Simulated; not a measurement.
Base system: ScCuO$_{2}$ (space group P6_3/mmc, No. 194; a = 3.2029 Å, c = 11.2843 Å). Axes: x lies along a and z along c of the hexagonal cell.

Computed with plane-wave PAW DFT at the PBEsol level (unnamed code 420 eV), without spin-orbit coupling.

The change: an isotropic linear strain of +2.25 %; the atoms relax in the strained cell.

Problem. Predict the stress tensor and what it implies for the stiffness.

Solution. Stress of the strained cell less that of the base (GPa, compression positive):
```
  -7.70    0.00    0.00
   0.00   -7.70    0.00
   0.00    0.00  -11.71
```

Then B = −ΔP/(ΔV/V₀) with ΔV/V₀ = 0.0690 gives secant stiffness values (nonlinear terms included at this strain): B (at held cell shape, above the free-shape value) ≈ 131 GPa.

As a check, the harmonic strain energy −½ V₀ Δσ:ε is 24 meV/atom; the computed energy rise is 26 meV/atom.

No phonon test of stability was made. No Hubbard U is applied. All final runs are without spin polarisation.
